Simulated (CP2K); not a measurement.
Worked example: relaxation of the atoms of SrSO4 (cubic F-43m in the reference geometry, lowered to R3m by moving the Sr atom; 6 atoms in the cell; not the barite-type phase that is stable at ambient conditions) in CP2K.

Computed with CP2K with LDA (Pade form), GPW, DZVP-MOLOPT-SR-GTH basis, GTH-PADE potentials (GTH_POTENTIALS).

The change in words: one atom moved by 0.15 angstrom; EXTRAPOLATION: default → USE_GUESS; MAX_FORCE: default → 1e-4; RMS_FORCE: default → 6e-5. Reference geometry:
```
CELL_PARAMETERS angstrom
      5.12287     0.00000     0.00000
      2.56143     4.43653     0.00000
      2.56143     1.47884     4.18281
ATOMIC_POSITIONS crystal
  Sr 0.50000 0.50000 0.50000
  S  0.00000 0.00000 0.00000
  O  0.88106 0.88106 0.88106
  O  0.35682 0.88106 0.88106
  O  0.88106 0.88106 0.35682
  O  0.88106 0.35682 0.88106
```

Reference input (self-consistent single point, DFT LDA (Pade form), GPW, DZVP-MOLOPT-SR-GTH basis, GTH-PADE potentials (GTH_POTENTIALS)): CUTOFF = 500 Ry; REL_CUTOFF = 60 Ry; KPOINTS/SCHEME = MONKHORST-PACK 3 3 3; XC_FUNCTIONAL = PADE; Sr/BASIS_SET = DZVP-MOLOPT-SR-GTH-q10; Sr/POTENTIAL = GTH-PADE-q10; S/BASIS_SET = DZVP-MOLOPT-SR-GTH-q6; S/POTENTIAL = GTH-PADE-q6; O/BASIS_SET = DZVP-MOLOPT-SR-GTH-q6; O/POTENTIAL = GTH-PADE-q6; METHOD = GPW; EPS_DEFAULT = 1e-10. This run's input differs from it in these lines:

```diff
@@ -2,3 +2,3 @@
   PROJECT srso4
-  RUN_TYPE ENERGY_FORCE
+  RUN_TYPE GEO_OPT
   PRINT_LEVEL LOW
@@ -14,2 +14,3 @@
       EPS_DEFAULT 1E-10
+      EXTRAPOLATION USE_GUESS
     &END QS
@@ -65,3 +66,3 @@
     &COORD
-      Sr       5.12286800     2.95768950     2.09140250
+      Sr       5.24534553     3.02840194     2.14140375
       S        0.00000000     0.00000000     0.00000000
@@ -92,2 +93,18 @@
 &END FORCE_EVAL
+&MOTION
+  &GEO_OPT
+    OPTIMIZER BFGS
+    MAX_ITER 60
+    MAX_FORCE 1E-4
+    RMS_FORCE 6E-5
+  &END GEO_OPT
+  &PRINT
+    &CELL ON
+    &END CELL
+    &RESTART OFF
+    &END RESTART
+    &RESTART_HISTORY OFF
+    &END RESTART_HISTORY
+  &END PRINT
+&END MOTION
```

Log, with long lists cut:

```
 SCF WAVEFUNCTION OPTIMIZATION

  Step     Update method      Time    Convergence         Total energy    Change
     1 NoMix/Diag. 0.30E+00      -     2.05530441      -105.6487933013 -1.06E+02
     2 Broy./Diag. 0.30E+00      -     0.21643591      -101.2847389033  4.36E+00
     3 Broy./Diag. 0.30E+00      -     0.19206591      -104.3888148280 -3.10E+00
     4 Broy./Diag. 0.30E+00      -     0.03262898      -105.3063138022 -9.17E-01
     5 Broy./Diag. 0.30E+00      -     0.02189229      -104.9690900195  3.37E-01
     6 Broy./Diag. 0.30E+00      -     0.01513815      -105.1475276518 -1.78E-01
   [... 8 lines left out ...]
    15 Broy./Diag. 0.30E+00      -     0.00000099      -105.1996243077  9.81E-06
    16 Broy./Diag. 0.30E+00      -     0.00000140      -105.1996312589 -6.95E-06
    17 Broy./Diag. 0.30E+00      -     0.00000011      -105.1996296073  1.65E-06
    18 Broy./Diag. 0.30E+00      -     0.00000007      -105.1996279298  1.68E-06
  *** SCF run converged in    18 steps ***

  Overlap energy of the core charge distribution:               0.00000037071879
  Self energy of the core charge distribution:               -246.99707237954698
  Core Hamiltonian energy:                                     65.44832211864173
  Hartree energy:                                              96.89207742813343
  Exchange-correlation energy:                                -20.54295546776146

  Total energy:                                              -105.19962792981448

 ENERGY| Total FORCE_EVAL ( QS ) energy [hartree]           -105.199628078178392

 FORCES| Atomic forces [hartree/bohr]
 FORCES|   Atom     x               y               z               |f|
 FORCES|      1  1.66923674E-03  9.63730521E-04  6.81473669E-04   2.04439091E-03
   [... lines left out ...]
  Total energy:                                              -105.19975175363949
  Total energy:                                              -105.20196078658526
 ***                    GEOMETRY OPTIMIZATION COMPLETED                      ***
   [... lines left out ...]
  Core Hamiltonian energy:                                     65.63880689767586
  Hartree energy:                                              96.74879301712575
  Exchange-correlation energy:                                -20.59248875137501

  Total energy:                                              -105.20196078658526

 ENERGY| Total FORCE_EVAL ( QS ) energy [hartree]           -105.201960786585261
```

The run converged. 

Summary of the result:
- Free energy E − TS = -2862.6912 eV
- Top of the valence band (on the code's own zero) = 2.87 eV
- Gap on the k-point mesh = 3.52 eV
- Pressure = -2.18 GPa
- Largest force (vector length) = 0.003 eV/Å

The starting cell comes from a database of computed structures (which also holds hypothetical and non-ambient phases and stackings), without a prior relaxation at this level. Its lattice was rescaled by up to half a per cent. For this run, on top of that: one atom moved by 0.15 angstrom. Values carry the incompleteness of an atom-centred basis.

Cost on one core of a shared machine: roughly 20 min.
